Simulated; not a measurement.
O interstitial started as a split pair with O in metastable alpha Ga2O3 (start: split with O; 120-site cell, 2×2×2 Γ-centred sampling). Level of theory: PBE, PAW (plane waves to 420 eV). Total energies of the localised charge states, counted from that of charge +1, and their image corrections (point charge with alignment); the host's valence-band maximum lies at 8.595 eV on the cells' energy zero and its gap is 2.40 eV.

```json
[
 {"charge": "+1", "moment (μB)": "1.0", "E − E(first) (eV)": "0.000", "correction (eV)": "0.194"},
 {"charge": "0", "moment (μB)": "not spin-polarised", "E − E(first) (eV)": "9.380", "correction (eV)": "0.000"}
]
```

Derive the transition levels above the valence-band maximum and say which of them are thermodynamic.

A level is the Fermi energy at which two charges have equal formation energy: ε(q/q′) = [E(q′) + corr(q′) − E(q) − corr(q)] / (q − q′) − E_VBM.
ε(+1/0) = [(9.380 + 0.000) − (0.000 + 0.194)] / 1 − 8.595 = 0.59 eV
Thermodynamic levels at least 0.1 eV inside the gap: (+1/0) at 0.59 eV. They hold to tenths of an eV in this cell. Charges with a result: +1, 0, −1, −2. Others weren't obtained, and one of them could lie lower, also by skipping a charge. At charge −1 the carrier sat in host band states, shallow at most. At charge −2 the carrier sat in host band states, shallow at most. The geometries come from one start. Flagged in the runs: a host whose relaxation on this sampling wasn't shown to rest.
